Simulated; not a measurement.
Consider Mn$_{3}$Rh in the Cu3Au type structure (space group Pm-3m, No. 221; a = 3.553 Å; not spin-polarised; relaxed with 0.1 eV smearing). Axes: x, y, z lie along the cube axes.

Level of theory: PBEsol, no spin-orbit coupling.

A first run, uniaxial strain ε_yy = −1.22 %, gives secant values C11 ≈ 450 GPa and C12 ≈ 250 GPa from its stress. A second run applies biaxial strain −0.94 %, plane normal [001], relaxed out of plane.

**Question.** What does linear elasticity predict for −ε⊥/ε∥ in the second run, and what does the run give?

**Answer.** Linear elasticity: 2 C12/C11 = 1.11. The run gives 1.10; the difference is within the rounding of C11 and C12.

Stability against distortions was not tested. All final runs are without spin polarisation, whereas real Mn$_{3}$Rh is a noncollinear antiferromagnet: the lattice constant and elastic constants here belong to a hypothetical non-magnetic state.
